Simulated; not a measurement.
The reference is CeO$_{2}$ in the fluorite structure (space group Fm-3m, No. 225).

```xyz
3
Lattice="0.0000 2.7321 2.7321 2.7321 0.0000 2.7321 2.7321 2.7321 0.0000" Properties=species:S:1:pos:R:3 pbc="T T T"
Ce     0.0000     0.0000     0.0000
O      1.3661     1.3661     1.3661
O      4.0982     4.0982     4.0982
```

Cartesian axes are those of the cell as printed.

Calculations: Kohn–Sham DFT with the PBE functional, run with PAW and 420 eV plane waves, no spin-orbit coupling.

For the base:

```
Property                        Result
-----------------------------  -------
Shortest interatomic distance  2.366 Å
```

Perturbation: compressive biaxial strain of 1.94 % in the plane normal to [110], as in epitaxy on a mismatched substrate; the out-of-plane cell vector and the atoms relax.

### Question
Estimate the effect on the shortest interatomic distance and out-of-plane strain.

### Answer
The shortest interatomic distance shrinks by 0.042 Å to 2.324 Å; the out-of-plane strain comes out as +2.06 %.

No phonon test of stability was made. Starting moments died away, wholly or in part, for the base; another magnetic solution may exist. The final runs are not spin-polarised.
